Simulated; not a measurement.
## GeH3 on the (100) surface of germanium (2x1 monohydride; a constructed slab, bottom: dihydride, held), one in a cell of 66 Å², started at the site 'top H'

Calculation: PBE (plane waves to 420 eV, PAW).

Set-up: 48 atoms, 12.3 Å thick at the start with caps and adatoms under the adsorbate (thin: gaps and levels are the slab's own); mesh 3x3x1; 0.01 eV smearing; dipole correction on; 24 atoms held, the rest relaxed; held to the start's symmetry, so lower structures may exist; spin-polarised, ending with about 0.8 μB a cell, a value that depends on the mesh; orders that need a larger cell were not tried, no spin-orbit, no U, no dispersion correction. The slab shows no gap over 0.04 eV on its mesh. At the end no host atom but the H it took lies within bonding distance of the adsorbate's Ge. In PBE it is, or lies within 0.03 eV of, the lowest of the starts that converged.

```json
{
 "energy of the end state, in which the adsorbate took H from the surface and left as H4Ge, against GeH4(g) − ½ H2(g)": "0.71 eV",
 "work_function_of_the_top_face": "4.58 eV",
 "change_of_the_step_from_the_bottom_to_the_top_vacuum_level_against_the_clean_slab": "-0.039 eV",
 "energy_released_by_relaxation": "0.87 eV",
 "height of the binding atom over the mean of the host atoms within 0.3 Å of the top one": "5.572 bohr",
 "largest_move_of_a_host_atom": "1.40 Å",
 "caution": "the largest move is that of the H taken from the surface; the germanium atoms hardly move, so the energy is mainly that of taking this H off, not of a reconstruction",
 "cost": "very roughly 60 core-minutes"
}
```

A negative adsorption energy means that the adsorbate is more stable on the surface than in its reference.
